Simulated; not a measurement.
Input and output of a self-consistent single point for Li₂Cu₃Ge (P1, 6 atoms in the cell) (unnamed code).

Method of the run: PBEsol, PAW files made with PBE (plane waves; the unnamed code).

```xyz
6
Lattice="2.4837 1.4340 3.9492 -2.4837 1.4340 3.9492 0.0000 -2.8680 3.9492" Properties=species:S:1:pos:R:3 pbc="T T T"
Li     0.0333    -0.0159     7.4534
Li     0.0189    -0.0107     4.4236
Cu    -1.2638     0.6931     1.9989
Cu    -0.0782    -1.4120     1.9594
Cu     1.3238     0.7627     1.9760
Ge    -0.0340    -0.0172    -0.0401
```

Reference input (self-consistent single point, DFT, LDA (PW92), plane waves, PAW files made with PBE): basis.ecutwfc = 30.9 Ry; kpoints.mp_grid.grid = 4 4 4; hamiltonian.xc = lda; hamiltonian.pseudopotentials = {kind: paw} (the program's default PAW files); scf.occupations.method = gaussian; scf.occupations.width = 0.0073 Ry. This run's input differs from it in these lines:

Unnamed-code input:
```diff
@@ -17,3 +17,3 @@
 hamiltonian:
-  xc: lda
+  xc: pbesol
   pseudopotentials: { paw: { folder: ./paw }, kind: paw }
```

The program printed (abridged):

```
SCF iter   1: F=—  HF=-24431.563840 eV  |F-HF|=—  |Δ(HF+E_count)|=         —  Δρ=2.63e-1  dr2=4.32e1  ethr=3.10e-3  ⟨swp⟩=5.9  Hψ=5528  notcnv=0  defer=11
all-band conjugate gradients solve this SCF's bands
preconditioner: auto → Kerker (q_TF=auto, 2.687 Å⁻¹)
SCF iter   2: F=—  HF=-24427.815746 eV  |F-HF|=—  |Δ(HF+E_count)|=    3.75e0  Δρ=7.78e-2  dr2=5.38e0  ethr=3.10e-3  ⟨swp⟩=2.0  Hψ=3450  notcnv=0  defer=90
   [... lines left out ...]
SCF iter   9: F=—  HF=-24426.789071 eV  |F-HF|=—  |Δ(HF+E_count)|=   2.20e-5  Δρ=1.86e-4  dr2=2.51e-5  ethr=1.62e-7  ⟨swp⟩=2.0  Hψ=2462  notcnv=0  defer=109
SCF iter  10: F=—  HF=-24426.789061 eV  |F-HF|=—  |Δ(HF+E_count)|=   9.75e-6  Δρ=5.04e-5  dr2=3.06e-6  ethr=3.26e-8  ⟨swp⟩=2.0  Hψ=2459  notcnv=0  defer=109
SCF iter  11: F=—  HF=-24426.789061 eV  |F-HF|=—  |Δ(HF+E_count)|=   5.30e-7  Δρ=1.43e-5  dr2=1.87e-7  ethr=3.98e-9  ⟨swp⟩=2.0  Hψ=2461  notcnv=0  defer=109
SCF iter  12: F=-24426.789061 eV  HF=-24426.789061 eV  |F-HF|=1.10e-8  |Δ(HF+E_count)|=   1.78e-8  Δρ=4.61e-6  dr2=1.75e-8  ethr=1.30e-10  ⟨swp⟩=9.7  Hψ=6489  notcnv=0
SCF 1 converged in 12 iterations: F = -24426.789061 eV  dr2 = 1.75e-8
Free energy (F): -24426.789061 eV
Internal energy: -24426.778855 eV  (E = F + TS)
E sigma→0 (E₀):  -24426.783958 eV
Entropy (-TS):   -0.010206 eV (-1.701 meV/atom)
Fermi energy:    9.615351 eV
--- Forces (eV/Å), atoms counted from 1 ---
  atom   1  Li    -0.10227656     0.01102442    -0.05033097
  atom   2  Li    -0.07448285    -0.01011762    -0.02412231
  atom   3  Cu     0.53435584     0.13257542    -0.24817828
  atom   4  Cu     0.45360698     0.22825800    -0.03295045
  atom   5  Cu    -1.08111869    -0.60963971    -0.53982540
  atom   6  Ge     0.26987605     0.24789229     0.89539534
--- Stress (GPa, compression-positive) ---
       -1.945321      -0.026723       0.262853
       -0.026723      -2.073227       0.202441
        0.262853       0.202442      -0.623794
  P = ⅓ Tr σ = -1.5474 GPa (-15.474 kbar)
  The stress holds the Pulay correction. Without it, at fixed plane waves, as pw.x and ABINIT print it: P = -1.6050 GPa
```

The run converged in 12 iterations. Against the reference run the pressure goes from -4.91 to -1.55 GPa and the largest force goes from 1.226 to 1.353 eV/Å.

The starting cell comes from a database of computed structures (which also holds hypothetical and non-ambient phases and stackings), without a prior relaxation at this level. Its atoms were displaced at random from the sites of space group no. 166. Spin polarisation is off. Forces in this geometry exceed 1 eV/Å. The unnamed code's pressure includes its estimate of the finite-basis (Pulay) stress.
